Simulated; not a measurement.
A 32-atom cell of (Ga,In)As started in the zinc blende structure, site fractions Ga 0.125, In 0.875, short-range order -0.05 among the nearest mixed sites of the first mixed sublattice (0 is random, a negative value favours unlike neighbours), space group Fmm2 at the end, an ordered arrangement that its symmetry holds. The mixed sublattice has 16 sites.

The mixing enthalpy is taken against the end members in the zinc blende type, relaxed in the same cell and mesh.

These are PBE (plane waves to 420 eV, PAW) values and carry that method's errors. No spin–orbit coupling; PBE gaps are too small against experiment. Its k-point mesh 3×3×3, Fermi–Dirac width 0.01 eV.

```tsv
cell	energy at zero smearing (eV)
GaAs	-138237.745
InAs	-167271.493
GaIn7As8	-163642.084
```

Question: Work out the mixing enthalpy per mixed site and the interaction parameter Ω of a regular solution.

Answer: With x = 14/16 of the second end member, ΔH = [-163642.084 − 2/16 × (-138237.745) − 14/16 × (-167271.493)] / 16 = 11.9 meV against the separate end members. Ω = ΔH / x(1 − x) = 109 meV.
